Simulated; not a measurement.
The parent structure is Zr in the hcp (Mg type) structure (space group P6_3/mmc, No. 194; a = 3.246 Å, c = 5.151 Å).

The other end (x = 1) is Hf in the hcp (Mg type) structure (space group P6_3/mmc, No. 194): 22.35 Å³/atom, gap zero.

Computed with r2SCAN (PAW, without spin-orbit coupling).

Hf replaces a fraction x of Zr; each row is one arrangement (x, atoms in the cell, starting space group or random), fully relaxed.

One change was made to it. Results:

| quantity | base | after |
|---|---|---|
| band gap | zero | zero |
| shortest interatomic distance | 3.185 Å | 3.115 Å |
| deviation of the volume from the linear (Vegard-type) interpolation | – | 0.0 % |

**Question.** Name the change that was made.
A) x(Hf) = 0.375, 8 atoms, Pmm2
B) x(Hf) = 0.375, 8 atoms, Amm2
C) x(Hf) = 0.667, 6 atoms, C2/m

**Answer.** C, x(Hf) = 0.667, 6 atoms, C2/m. For comparison, the shortest interatomic distance in the other runs: x(Hf) = 0.375, 8 atoms, Amm2 gives 3.154 Å; x(Hf) = 0.375, 8 atoms, Pmm2 gives 3.151 Å; x(Hf) = 0.625, 8 atoms, Pm gives 3.099 Å.

Each cell is one ordered arrangement of few atoms, which overstates ordering effects compared with a random alloy. No phonon test of stability was made. The final runs are not spin-polarised.
